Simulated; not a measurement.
An input (PBE/PAW, scalar-relativistic without spin-orbit coupling):

Input:
```yaml
crystal:
  lattice:
    - [2.8956840733, 0, 0]
    - [-1.4478420367, 2.5459248414, 0]
    - [0, 0, 4.6540031336]
  atoms:
    - { symbol: Ti, position: [0.6666666667, 0.3333333333, 0.75] }
    - { symbol: Ti, position: [0.3333333333, 0.6666666667, 0.25] }
basis: { ecutwfc: 420, ecutrho_ratio: 4, xc_grid: 2, fft_grid_basis: typed }
kpoints: { mp_grid: { grid: [23, 23, 13] } }
hamiltonian:
  xc: pbe
  dispersion: none
  pseudopotentials: { kind: paw }
scf: { occupations: { method: fermi_dirac, width: 0.1 }, convergence: { dr2_threshold: 0.0000000002 } }
relax: { f_tol: 0.005, max_steps: 50 }
output: { forces: true, stress: true }
checkpoint: { write: state.ck, write_every: 1000 }
```

Task: Which symmetry and how many k-points will the program report, and about how many plane waves at Γ?

Result: Space group Cmcm (ITA 63) with 8 operations, k-points 1008 of 6877, and 679 plane waves at Γ.

Task: And the final pressure?

Result: 1.71 GPa (compression positive).

The cells carry an imposed strain or load. No phonon test of stability was made. The final runs are not spin-polarised. The cell was made from Ti in the hcp (Mg type) structure (space group P6_3/mmc, No. 194) by this change: uniaxial strain ε_xx = −1.50 %.
